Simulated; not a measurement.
A bare Mo wire along [111], 31 atoms a period, stretched and compressed along its axis from its relaxed period of 2.683 Å, atoms relaxed at each length.

These are PBE (plane waves to 420 eV, PAW) values and carry that method's errors. Mesh 1×1×22. No spin polarisation, so a magnetic state wasn't tested. One-dimensional cell, images about 11 Å apart. An idealised model, cut from the bulk lattice. Only distortions within the start's symmetry and period were free. Values not marked SOC lack spin–orbit coupling. Buckling under compression is shut out by symmetry and the short period. Energies are free energies at a Fermi–Dirac width of 0.05 eV, from the unstrained cell.

```csv
strain (%),energy (meV a period),axial force (nN)
-3.0,+414,-17.53
-1.5,+97,-7.99
0.0,0,+0.04
+1.5,+88,+6.77
+3.0,+330,+12.27
+6.0,+1160,+20.11
```

The slope of the force at zero strain is 490 nN.
